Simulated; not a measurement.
The parent structure is LiH in the rock salt structure (space group Fm-3m, No. 225; a = 4.007 Å). Axes: x, y, z lie along the cube axes.

Now apply this change: a free-standing slab of 2 layers (4 atoms, 2 a layer) is cut normal to the z axis, with 15 Å of vacuum and the in-plane cell held at bulk.

Method: PBE (PAW, no spin-orbit coupling).

Task: Give the band edges at the high-symmetry points of the new zone, measured from its valence-band maximum.

Result: 
```
point  valence edge (eV)  conduction edge (eV)
-----  -----------------  --------------------
Γ                  -2.45                  2.28
X                  -2.55                  5.08
M                   0.00                  3.75
```

The gap is 2.28 eV, indirect, M → Γ.

Whether these cells are dynamically stable was not tested. k-point labels follow each cell's own Brillouin zone.
